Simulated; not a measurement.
**How the lattice parameter c of Ge (model structure, started from the body-centred tetragonal C4 carbon type, not rutile, I4/mmm, No. 139, 4 atoms in the primitive cell; c is that of the conventional cell) moves with the method**

No measured value is used here.

| level (code) | value (Å) |
|---|---|
| LDA | 3.973 |
| PBE | 4.071 |
| PBEsol | 4.011 |
| PBE-D3(BJ) | 4.034 |
| r²SCAN | 4.010 |
| r²SCAN+rVV10 | 3.998 |

Cutoffs differ between the levels. The program's density-functional and Hartree–Fock values are scalar-relativistic unless marked +SOC, with PAW data made under PBE.

A model structure was made by putting elements into a prototype or built by hand; it is no filed structure, need not be a known phase, and can be a saddle point held by its symmetry.

The program is a code for electronic structure.
